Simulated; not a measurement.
A structure of tetragonal ZrO2 strained to diamond (strained as in a stack) off equilibrium:

```
CELL_PARAMETERS angstrom
      3.57155     0.00000     0.00000
      0.00000     3.57155     0.00000
      0.00000     0.00000     5.31899
ATOMIC_POSITIONS crystal
  Zr 0.50000 0.50000 0.50000
  Zr 0.00000 0.00000 0.00000
  O  0.50000 0.00000 0.30723
  O  0.50000 0.00000 0.80723
  O  0.00000 0.50000 0.19277
  O  0.00000 0.50000 0.69277
```

These are PBE (plane waves to 420 eV, PAW) values and carry that method's errors. Spin–orbit coupling is left out. Its k-point mesh 8×8×5, Fermi–Dirac width 0.01 eV.

What forces act on the atoms (eV/Å, in the order given), and what is the pressure?


```tsv
atom	Fx	Fy	Fz
Zr1	0.000	0.000	0.000
Zr2	0.000	0.000	0.000
O3	0.000	0.000	-0.052
O4	0.000	0.000	-0.052
O5	0.000	0.000	0.052
O6	0.000	0.000	0.052
```

Pressure: 5.42 GPa.
